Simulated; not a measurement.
# (AlN)8/(TiN)6 rock salt (001) superlattice on AlN (AlN held in this type, which need not be the stable form)

A (001) superlattice of 8 layers of AlN and 6 of TiN (both in the rock salt type), in-plane lattice that of AlN; the cell holds Al8N14Ti6 (AlN held in this type, which need not be the stable form). TiN is a metal, and barriers are from its Fermi level to the edges of the other layer.

These are PBE (plane waves to 420 eV, PAW) values and carry that method's errors. Spin–orbit coupling is left out; the runs are not spin-polarised. Its k-point mesh 13×13×2, Fermi–Dirac width 0.05 eV.

| Property | Value |
|---|---|
| period | 29.41 Å |
| in-plane lattice vector | 2.878 Å |
| strain of bulk TiN held on this lattice, in plane and along the normal | -4.15 %, then +1.80 % |
| hole barrier (PBE) | 1.64 eV |
| electron barrier (PBE) | 2.80 eV |

```xyz
28
Lattice="2.8783 0.0000 0.0000 0.0000 2.8783 0.0000 0.0000 0.0000 29.4133" Properties=species:S:1:pos:R:3 pbc="T T T"
Al     0.0000     0.0000    -0.0068
N      1.4392     1.4392    -0.0017
Al     1.4392     1.4392     2.0349
N      0.0000     0.0000     2.0348
Al     0.0000     0.0000     4.0707
N      1.4392     1.4392     4.0709
Al     1.4392     1.4392     6.1062
N      0.0000     0.0000     6.1061
Al     0.0000     0.0000     8.1414
N      1.4392     1.4392     8.1414
Al     1.4392     1.4392    10.1768
N      0.0000     0.0000    10.1766
Al     0.0000     0.0000    12.2127
N      1.4392     1.4392    12.2127
Al     1.4392     1.4392    14.2543
N      0.0000     0.0000    14.2492
Ti     0.0000     0.0000    16.4825
N      1.4392     1.4392    16.3346
Ti     1.4392     1.4392    18.5549
N      0.0000     0.0000    18.6033
Ti     0.0000     0.0000    20.7425
N      1.4392     1.4392    20.7427
Ti     1.4392     1.4392    22.9183
N      0.0000     0.0000    22.9181
Ti     0.0000     0.0000    25.1059
N      1.4392     1.4392    25.0575
Ti     1.4392     1.4392    27.1783
N      0.0000     0.0000    27.3262
```
